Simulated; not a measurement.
Cell and atoms of amorphous Si$_{30}$N$_{44}$Zr$_{3}$:

```xyz
77
Lattice="9.5497 0.0171 -0.0338 0.0171 9.6683 -0.0107 -0.0338 -0.0107 9.4396" Properties=species:S:1:pos:R:3 pbc="T T T"
Si     0.1234     4.3393     8.9707
Si     3.4169     1.9735     2.3993
Si     4.5922     4.6460     7.6173
Si     4.5851     3.8570     3.7808
Si     8.9477     9.1957     1.0480
Si     6.8529     3.8881     0.1606
Si     1.6245     8.7048     2.4022
Si     8.0662     9.1605     3.6097
Si     3.5795     7.2073     0.1153
Si     0.8653     3.9847     2.5087
Si     5.8017     6.8235     7.4849
Si     5.1217     9.4363     6.4548
Si     4.3509     0.2123     0.1045
Si     9.3788     0.1931     6.3075
Si     4.6797     4.6069     1.0406
Si     3.0275     5.9411     2.9687
Si     6.9674     9.2231     8.4940
Si     1.7178     9.1564     8.7634
Si     0.5239     5.9069     6.5899
Si     5.8221     1.8351     4.2831
Si     7.2691     1.7701     6.6967
Si     2.5425     8.1503     6.5417
Si     7.4635     7.4777     5.2466
Si     9.3284     3.1754     5.1256
Si     7.5448     4.7543     6.7866
Si     7.3997     3.7904     2.6994
Si     6.5384     1.2455     1.6401
Si     1.4563     1.8102     0.4073
Si     2.5370     5.0412     5.2911
Si     0.4910     6.5897     0.4766
N      5.9370     1.2239     5.8641
N      6.2609     3.4735     3.9295
N      7.9825     4.2856     8.4451
N      7.0860     7.6822     3.4882
N      6.8333     0.7928     3.3116
N      2.7169     0.3166     2.5453
N      8.7177     7.5142     0.9039
N      0.3538     4.9455     1.1545
N      3.0572     8.1790     8.1947
N      1.7604     7.8236     0.7661
N      4.4409     6.2025     8.3657
N      5.1702     3.7394     9.0221
N      3.3719     3.9994     6.5938
N      3.6537     9.1436     5.6326
N      1.1206     9.0612     7.0952
N      1.0099     2.9450     8.6219
N      9.5080     9.3298     2.6811
N      8.5401     8.8598     5.2157
N      1.7202     2.5755     1.9092
N      2.7774     0.9632     9.0285
N      6.8618     7.5277     8.5990
N      6.5083     5.0417     1.5271
N      8.9686     3.6180     3.4496
N      5.3848     0.2339     8.1474
N      7.8648     3.2100     6.0687
N      2.6158     7.5897     3.2918
N      4.0997     3.5944     2.1888
N      4.0918     2.0889     4.0900
N      1.9562     6.6135     5.9423
N      0.6100     5.8704     8.3101
N      4.8470     1.2386     1.4249
N      0.4796     0.4051     0.1916
N      7.3939     2.7053     1.3077
N      5.9605     5.2334     6.7347
N      3.5979     5.8959     1.3037
N      0.9064     4.2318     5.9869
N      8.3811     6.1212     6.0261
N      6.0262     7.9417     6.1499
N      8.0776     0.5590     7.5205
N      4.0797     5.4177     4.3197
N      4.6613     8.3331     0.9659
N      7.2913     9.6311     0.7448
N      1.8019     4.9008     3.5784
N      0.4632     1.6412     5.6429
Zr     6.6344     7.2339     1.3152
Zr     2.0469     2.4194     6.9416
Zr     4.1504     8.9072     3.4083
```

Calculation: PBE, scalar-relativistic without spin-orbit coupling (plane waves to 420 eV, PAW).

Preparation: random packing, a CHGNet melt and quench, and a DFT relaxation. N atoms were pushed apart under 1.9 Å during the dynamics, to hinder bonds among them. The hot cell started wider than the set density and was brought back towards it in steps. It is the lowest in DFT energy of 2 quenches. It is a model cell: composition and starting density were chosen by hand, and all elements were melted together. No dispersion term was used. Its density started from a set value of 3.30 and ended at 3.30 g/cm³. Cooling (nominally 450 K/ps over its main leg) ran many orders faster than in experiment, which tends to leave more defects and strain. One small periodic cell is one sample of the glass; other quenches scatter about these values. The volume was held where the preparation left it and the shape relaxed, at a PBE pressure of 3.8 GPa. Stress components on the final sampling reach 4.0 GPa. On a 2×2×2 Γ-centred mesh force components of up to 0.23 eV/Å stay, since the relaxation ran on the zone centre alone.

Neighbours within Si-Si 2.60 Å, Si-N 2.14 Å, Si-Zr 2.93 Å, N-N 1.70 Å, N-Zr 2.71 Å, Zr-Zr 3.41 Å count as bonded. Two cations that share two anions don't count as bonded, nor two that share one unless they lie closer than Si-Si 2.38 Å, Si-Zr 2.85 Å, Zr-Zr 3.32 Å.

Q: Give the coordination numbers, mean bond lengths and angles.

A: 
* **Mean coordination of Si by anions**: 4.10 (1 with 3, 25 with 4, 4 with 5)
* **Mean coordination of N**: 3.14 (38 with 3, 6 with 4)
* **Mean coordination of Zr by anions**: 5.00 (1 with 4, 1 with 5, 1 with 6)
* **Mean Si-N bond**: 1.762 Å (spread 0.064 Å, 123 counted)
* **Mean N-Zr bond**: 2.255 Å (spread 0.194 Å, 15 counted)
* **Bond angle at Si**: mean 108.9°, spread 15.5°
* **Bond angle at N**: mean 114.2°, spread 17.3°
* **Bond angle at Zr**: mean 101.2°, spread 29.3°

Q: Which atoms depart from the most common coordination of their element?

A: Si2 has 5 (N57 1.77 Å, N36 1.80 Å, N58 1.82 Å, N49 1.87 Å, N61 1.88 Å); Si9 has 5 (N39 1.75 Å, N65 1.77 Å, N71 1.78 Å, N41 1.79 Å, N40 2.03 Å); Si18 has 5 (N39 1.75 Å, N62 1.77 Å, N45 1.77 Å, N50 1.84 Å, N40 1.97 Å); Si21 has 3 (N31 1.66 Å, N69 1.67 Å, N55 1.68 Å); Si29 has 5 (N59 1.80 Å, N70 1.86 Å, N43 1.87 Å, N73 1.87 Å, N66 1.95 Å); N40 has 4 (Si30 1.79 Å, Si7 1.86 Å, Si18 1.97 Å, Si9 2.03 Å); N50 has 4 (Si28 1.79 Å, Si13 1.79 Å, Si18 1.84 Å, Zr76 2.65 Å); N52 has 4 (Si6 1.82 Å, Si26 1.93 Å, Si15 1.94 Å, Zr75 2.21 Å); N66 has 4 (Si24 1.76 Å, Si19 1.82 Å, Si29 1.95 Å, Zr76 2.34 Å); N71 has 4 (Si9 1.78 Å, Si13 1.80 Å, Zr75 2.29 Å, Zr77 2.56 Å); N72 has 4 (Si27 1.72 Å, Si5 1.74 Å, Si17 1.76 Å, Zr75 2.55 Å). Zr has no most common coordination, as its three atoms all differ: Zr75 has 6; Zr76 has 5 (N46 2.04 Å, N43 2.09 Å, N74 2.19 Å, N66 2.34 Å, N50 2.65 Å); Zr77 has 4 (N36 1.98 Å, N56 2.03 Å, N44 2.29 Å, N71 2.56 Å).

Q: List the pairs of like atoms that count as bonded by the rules above.

A: There are none by these rules.
